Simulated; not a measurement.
Si (Fd-3m), the program with PBEsol with spin-orbit coupling, rigid bands: Condition of this run: hydrostatic pressure -2 GPa (the target of the relaxation). band gap 0.49 eV, N_c = 3.03e19 cm⁻³ and N_v = 2.19e19 cm⁻³ at 300 K, conductivity masses of 0.284 mₑ (electrons) and 0.356 mₑ (holes). Take k_BT = 0.02585 eV.

Task: Find the intrinsic carrier density and the intrinsic Fermi level.

Result: n_i = √(N_c N_v) exp(−E_g/2k_BT) = 2.58e19 × exp(−9.48) = 2.0e15 cm⁻³. The level lies (k_BT/2) ln(N_v/N_c) = -4 meV from mid-gap (positive towards the conduction band). Each 0.1 eV added to the gap lowers n_i by a factor of 6.9.

Task: What thermal injection velocity √(2k_BT/πm) limits a ballistic channel?

Result: 1.01e7 cm/s for electrons and 9.02e6 cm/s for holes, a ratio of √(m_h/m_e) = 1.12, for dilute carriers.

Task: What built-in voltage has an abrupt junction with N_A = 1e16 and N_D = 1e18 cm⁻³, all dopants ionised?

Result: V_bi = E_g/e − (k_BT/e) ln(N_c N_v/(N_A N_D)) = 0.49 − 0.02585 × 11.10 = 0.20 V. It follows the computed gap one for one.

Rigid, parabolic bands with the computed gap. PBEsol puts silicon's gap far below the measured one, so n_i comes out orders of magnitude too high and V_bi too low. The masses take one relaxation time for all states.
